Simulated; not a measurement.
# Bulk modulus B0 of AlCl3 (C2/m, No. 12) at several levels of theory

No measured value is used here.

```tsv
level (code)	value (GPa)	cell (Å³/atom)
LDA	19.3	21.00
PBEsol	(withheld)	24.18
RPBE	1.96	29.40
PBE-D3(BJ)	16.3	22.48
PBE-D4	16.3	22.50
PBEsol-D3(BJ)	(withheld)	21.20
rVV10	21.0	22.42
```

**Question.** Some entries are withheld; supply them.

**Answer.** 
- PBEsol, value (GPa): 2.59
- PBEsol-D3(BJ), value (GPa): 19.7

LDA: LDA has no dispersion term either, though it tends to give short spacings of layers, chains or molecules. PBEsol, RPBE: for a layered or molecular solid the relaxed cell lies over 5 % above the published volume, where the minimum can be shallow. PBEsol, RPBE: the cell comes from a level without a dispersion term, which matters for the spacing of layers, chains or molecules. Each level is taken at its own relaxed cell. The program's density-functional and Hartree–Fock values are scalar-relativistic unless marked +SOC, with PAW data made under PBE.
